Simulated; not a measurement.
Worked example: self-consistent single point of SnSe (I4mm, 2 atoms in the cell) in the unnamed code.

Method of the run: LDA (PW92), default PAW files made with PBE (plane waves; the unnamed code).

```yaml
crystal:
  lattice:
    - [0.00000, 3.00140, 3.00140]
    - [3.00140, 0.00000, 3.00140]
    - [3.00140, 3.00140, 0.00000]
  atoms:
    - { symbol: Sn, position: [0.00833, 0.00833, 0.99167] }
    - { symbol: Se, position: [0.50000, 0.50000, 0.50000] }
```

Reference input (self-consistent single point, DFT, LDA (PW92), plane waves, default PAW files made with PBE): basis.ecutwfc = 420 eV; kpoints.mp_grid.grid = 7 7 7; hamiltonian.xc = lda; hamiltonian.pseudopotentials = {kind: paw} (the program's default PAW files); scf.occupations.method = fermi_dirac; scf.occupations.width = 0.136 eV. This run's input differs from it in these lines:

Unnamed-code input:
```diff
@@ -11,3 +11,3 @@
 kpoints:
-  mp_grid: { grid: [7, 7, 7] }
+  mp_grid: { grid: [21, 21, 21], shift: [0.5, 0.5, 0.5] }
 hamiltonian:
```

Log, with long lists cut:

```
SCF iter   1: F=—  HF=-11263.630499 eV  |F-HF|=—  |Δ(HF+E_count)|=         —  Δρ=5.10e-3  dr2=7.40e-3  ethr=1.77e-3  ⟨swp⟩=5.4  Hψ=218938  notcnv=0
all-band conjugate gradients solve this SCF's bands
preconditioner: auto → Kerker (q_TF=auto, 2.473 Å⁻¹)
SCF iter   2: F=—  HF=-11263.626534 eV  |F-HF|=—  |Δ(HF+E_count)|=   3.97e-3  Δρ=2.70e-3  dr2=2.26e-3  ethr=2.47e-5  ⟨swp⟩=2.7  Hψ=84865  notcnv=0
SCF iter   3: F=—  HF=-11263.625698 eV  |F-HF|=—  |Δ(HF+E_count)|=   8.36e-4  Δρ=4.95e-4  dr2=1.90e-4  ethr=7.54e-6  ⟨swp⟩=2.0  Hψ=58344  notcnv=0
SCF iter   4: F=—  HF=-11263.625640 eV  |F-HF|=—  |Δ(HF+E_count)|=   5.72e-5  Δρ=1.42e-4  dr2=6.37e-6  ethr=6.32e-7  ⟨swp⟩=2.0  Hψ=70521  notcnv=0
SCF iter   5: F=—  HF=-11263.625632 eV  |F-HF|=—  |Δ(HF+E_count)|=   8.12e-6  Δρ=4.26e-5  dr2=1.05e-6  ethr=2.12e-8  ⟨swp⟩=2.0  Hψ=82934  notcnv=0
SCF iter   6: F=—  HF=-11263.625632 eV  |F-HF|=—  |Δ(HF+E_count)|=   2.57e-7  Δρ=2.05e-5  dr2=3.09e-7  ethr=3.49e-9  ⟨swp⟩=2.0  Hψ=82544  notcnv=0
SCF iter   7: F=-11263.625632 eV  HF=-11263.625632 eV  |F-HF|=6.04e-9  |Δ(HF+E_count)|=   2.22e-7  Δρ=5.95e-6  dr2=1.94e-8  ethr=3.33e-10  ⟨swp⟩=6.0  Hψ=225747  notcnv=0
SCF 1 converged in 7 iterations: F = -11263.625632 eV  dr2 = 1.94e-8
Free energy (F): -11263.625632 eV
Internal energy: -11263.613111 eV  (E = F + TS)
E sigma→0 (E₀):  -11263.619371 eV
Entropy (-TS):   -0.012521 eV (-6.260 meV/atom)
Fermi energy:    9.008907 eV
--- Forces (eV/Å), atoms counted from 1 ---
  atom   1  Sn     0.00000206     0.00000206     0.00926536
  atom   2  Se    -0.00000207    -0.00000207    -0.00925950
--- Stress (GPa, compression-positive) ---
       -2.850264       0.000107       0.000110
        0.000107      -2.850264       0.000110
        0.000110       0.000110      -2.785123
  P = ⅓ Tr σ = -2.8286 GPa (-28.286 kbar)
  The stress holds the Pulay correction. Without it, at fixed plane waves, as pw.x and ABINIT print it: P = -2.8569 GPa
```

The run converged in 7 iterations. Against the reference run the free energy goes up by 4.4 meV/atom, the pressure moves little (-2.93 to -2.83 GPa) and the largest force stays at 0.009 eV/Å.

The starting cell comes from a database of computed structures (which also holds hypothetical and non-ambient phases and stackings), without a prior relaxation at this level. Its lattice was rescaled by up to half a per cent. It is rock-salt SnSe, not the layered orthorhombic phase (Pnma) that is stable at ambient conditions. The Sn atom was moved a little off its site on purpose, which lowers the symmetry to I4mm. The unnamed code's pressure includes its estimate of the finite-basis (Pulay) stress. A gap is left out here, as mesh or smearing make it unsure.

The mesh has a lower symmetry than the crystal, so small forces and shears that the space group forbids can appear.

Here they are tiny: about 0.000002 eV/Å in the forces and 0.0001 GPa in the shears.

Cost on one core of a shared machine: roughly 3 min.
